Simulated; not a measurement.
## Band gap of B₂O₃ (Cmc2₁, No. 36; start mp-717; the high-pressure phase B₂O₃-II) at several levels of theory

No measured value is used here.

```csv
level (code),value (eV),cell (Å³/atom)
LDA,8.57,7.29
PBEsol,8.41,7.48
G0W0@PBEsol,[?],7.48
```

### Question
Complete the blanks.

### Answer

- G0W0@PBEsol, value (eV): 11.62 ± 0.02 (indirect)

Computed values are for a static lattice.  A ± on a computed value is a rough bar: the spread of its extrapolation, a floor set from checks against published values, or a statistical error. LDA, PBEsol: the gap is read on the k mesh or supercell of the run alone and can be too large. LDA, PBEsol: the relaxation could not lower the start's symmetry, so the cell can be a saddle point above a distorted one. Values are at the level's own relaxed cell; G0W0@PBEsol at the PBEsol cell. The program's density-functional and Hartree–Fock values are scalar-relativistic unless marked +SOC, with PAW data made under PBE.

A start named mp-… is a Materials Project structure.
